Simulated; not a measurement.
## ZrN: response to strain

Start from ZrN in the rock salt structure (space group Fm-3m, No. 225; a = 4.596 Å; relaxed with 0.1 eV smearing). Axes: x, y, z lie along the cube axes.

Strains are applied to the cell and any free atomic positions relax; under biaxial strain the out-of-plane vector relaxes too.

All numbers come from plane-wave PAW DFT at the PBE level (unnamed code 420 eV), scalar-relativistic without spin-orbit coupling, earlier PAW set.

Notes on the quantities. energy relative to the base: free energy F; pressure: mean of the normal stresses, compression positive.

| variant | space group | volume per atom | energy relative to the base | pressure |
|---|---|---|---|---|
| base | Fm-3m (No. 225) | 12.13 Å³ | 0 meV/atom | 0.0 GPa |
| biaxial strain +0.84 %, plane normal [001], relaxed out of plane | I4/mmm (No. 139) | 12.29 Å³ | +3.1 meV/atom | -3.1 GPa |
| isotropic strain −4.79 % | Fm-3m (No. 225) | 10.47 Å³ | +0.229 eV/atom | 50.2 GPa |
| isotropic strain +1.47 % | Fm-3m (No. 225) | 12.67 Å³ | +17 meV/atom | -9.9 GPa |
| isotropic strain +2.01 % | Fm-3m (No. 225) | 12.88 Å³ | +32 meV/atom | (withheld) |
| uniaxial strain ε_xx = +0.51 % | I4/mmm (No. 139) | 12.19 Å³ | (withheld) | -1.2 GPa |
| uniaxial strain ε_yy = +2.16 % | I4/mmm (No. 139) | 12.39 Å³ | +8.5 meV/atom | -4.8 GPa |
| uniaxial strain ε_zz = +4.32 % | I4/mmm (No. 139) | 12.66 Å³ | +31 meV/atom | (withheld) |
| tensor shear ε_xz = −0.67 % | Immm (No. 71) | 12.13 Å³ | +0.8 meV/atom | 0.0 GPa |

Task: Complete the table.

Result: 
- isotropic strain +2.01 %, pressure: -13.0 GPa
- uniaxial strain ε_xx = +0.51 %, energy relative to the base: +0.5 meV/atom
- uniaxial strain ε_zz = +4.32 %, pressure: -8.7 GPa

Whether these cells are dynamically stable was not tested. All final runs are without spin polarisation. An odd electron count without spin: ZrN.
